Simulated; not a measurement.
## Al on the 1x1 (111) surface of rock-salt TiN (cut with top plane Ti), one in a 2x1 cell, started at the site 'bridge Ti-Ti (span 3.0 Å)'

Host crystal: rock-salt TiN, a metal or without a clear band gap (PBE).

Calculation: PBE (plane waves to 420 eV, PAW).

Set-up: 15 atoms, 7.2 Å thick at the start under the adsorbate (thin: gaps and levels are the slab's own); mesh 5x10x1; 0.1 eV smearing; dipole correction on; 6 atoms held, the rest relaxed; held to the start's symmetry, so lower structures may exist; no spin, no spin-orbit, no U, no dispersion correction. At the end it is bonded to 2 Ti. In PBE it is, or lies within 0.03 eV of, the lowest of the starts that converged.

```json
{
 "adsorption energy against an atom of fcc Al": "-0.58 eV",
 "work_function_of_the_top_face": "4.23 eV",
 "change_of_the_work_function": "-0.41 eV",
 "change_of_the_step_from_the_bottom_to_the_top_vacuum_level_against_the_clean_slab": "-0.41 eV",
 "energy_released_by_relaxation": "0.15 eV",
 "height of the binding atom over the mean of the host atoms within 0.3 Å of the top one": "2.184 Å",
 "nearest_host_atoms_of_the_binding_atom": "two Ti at 2.68 Å, the next Ti at 3.31 Å; the nearest N at 3.49 Å",
 "largest_move_of_a_host_atom": "0.04 Å",
 "cost": "about 3 core-minutes (a rough figure)"
}
```

A negative adsorption energy means that the adsorbate is more stable on the surface than in its reference.
